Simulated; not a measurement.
# Worked sum: energy of one form of HfO2 over another

We look at the energy of one form of HfO2 over another. The value is E(A) − E(B), in meV per atom.

A: HfO2 (Pbca), 24 atoms in the cell; this is a cell whose start was taken from, or built on, an entry of a structure database, and that this text hasn't matched to a measured one.
```
HfO2
1.0
   -5.10582     0.00000     0.00000
    0.00000     0.00000    -5.26910
    0.00000   -10.09475     0.00000
Hf O
8 16
Direct
  0.24607   0.53557   0.88432
  0.75393   0.46443   0.11568
  0.25393   0.03557   0.11568
  0.74607   0.96443   0.88432
  0.74607   0.46443   0.61568
  0.25393   0.53557   0.38432
  0.75393   0.96443   0.38432
  0.24607   0.03557   0.61568
  0.00246   0.73853   0.52249
  0.99754   0.26147   0.47751
  0.49754   0.23853   0.47751
  0.50246   0.76147   0.52249
  0.50246   0.26147   0.97751
  0.49754   0.73853   0.02249
  0.99754   0.76147   0.02249
  0.00246   0.23853   0.97751
  0.37525   0.37286   0.71093
  0.62475   0.62714   0.28907
  0.12475   0.87286   0.28907
  0.87525   0.12714   0.71093
  0.87525   0.62714   0.78907
  0.12475   0.37286   0.21093
  0.62475   0.12714   0.21093
  0.37525   0.87286   0.78907
```

B: HfO2 (P2₁/c), 12 atoms in the cell.
```xyz
12
Lattice="5.1619 0.0000 -0.0053 0.0000 5.2122 0.0000 -0.8932 0.0000 5.2778" Properties=species:S:1:pos:R:3 pbc="T T T"
Hf     0.7906     2.3826     3.7373
Hf     3.4781     2.8296     1.5353
Hf     3.0315     4.9887     4.1742
Hf     1.2372     0.2235     1.0984
O      1.4463     3.8717     5.1522
O      2.8224     1.3405     0.1204
O      2.3758     1.2656     2.7593
O      1.8929     3.9466     2.5133
O      0.0350     1.7124     1.8391
O      4.2337     3.4998     3.4335
O      4.6803     4.3185     0.7945
O     -0.4116     0.8937     4.4780
```

Setting: static, neutral cells (PAW) whose structures rest at the PBE level. The program runs with its PAW set soft_1. Other levels take these structures. The lattices are those relaxed with PBE, so at other levels the solids can be strained, which adds to the spread. Larger cells are relaxed from a start prepared with the learned potential CHGNet, on a coarser mesh till forces fall under 0.03 eV/Å, which some starts already meet. A dispersion term (D3(BJ), or D4 for r2SCAN) was computed beside these levels and is taken off wherever the name lacks it. Space groups of crystals are read within 0.01 Å. Spin-orbit coupling is left out.

Total energies of the cells in eV, at zero smearing width. They compare only within one column; the weights balance every element.

| cell | atoms | weight | r2SCAN | RPBE |
|---|---|---|---|---|
| A: HfO2 (Pbca) | 24 | +1 | -135016.78697 | -135026.11692 |
| B: HfO2 (P2₁/c) | 12 | −2 | -67508.57548 | -67513.42824 |

r2SCAN: (-135016.78697) − 2 × (-67508.57548) = 0.364 eV; dividing by 24 atoms gives 15 meV/atom.

RPBE: (-135026.11692) − 2 × (-67513.42824) = 0.740 eV; dividing by 24 atoms gives 31 meV/atom.

What follows from the r2SCAN value: Against the thermal energy at 300 K, k_BT = 25.9 meV, the difference of 15.2 meV per atom is 0.59 k_BT. To turn the order at 1000 K, where k_BT = 86.2 meV, the higher one would need 0.18 k_B per atom more entropy.
